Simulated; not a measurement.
Consider a (11-20) superlattice of 7 layers of ZnSe and 7 of MgS (both in the wurtzite type), in-plane lattice that of ZnSe; the cell holds Zn14Se14Mg14S14 (ZnSe and MgS held in this type, which need not be the stable form). Offsets are the edge of MgS less that of ZnSe.

Methods: PBE (plane waves to 420 eV, PAW); HSE06 (plane waves to 420 eV, PAW). Geometries and values that name no level are of the first. Spin–orbit coupling is left out; PBE gaps are too small against experiment. Its k-point mesh 4×4×1, Fermi–Dirac width 0.01 eV. HSE06 ran on meshes of its own (3×3×1, 3×3×5); its edges and gaps are taken over the mesh and over extra points off it, mostly where PBE has its edges.

### Question
Predict its period, gap and band alignment.

### Answer
The period comes out as 28.21 Å and the in-plane lattice vector comes out as 7.010 Å. The strain of bulk MgS held on this lattice, in plane and along the normal comes out as -0.17 and +2.37 %, then -0.98 %. The PBE gap of the superlattice over the mesh and listed points off it comes out as 1.60 eV, the HSE06 gap of the superlattice over the mesh and listed points off it comes out as 2.66 eV and the valence offset, MgS less ZnSe (PBE) is -1.28 eV. The valence offset, MgS less ZnSe (HSE06 edges on the PBE line-up) is -1.37 eV.
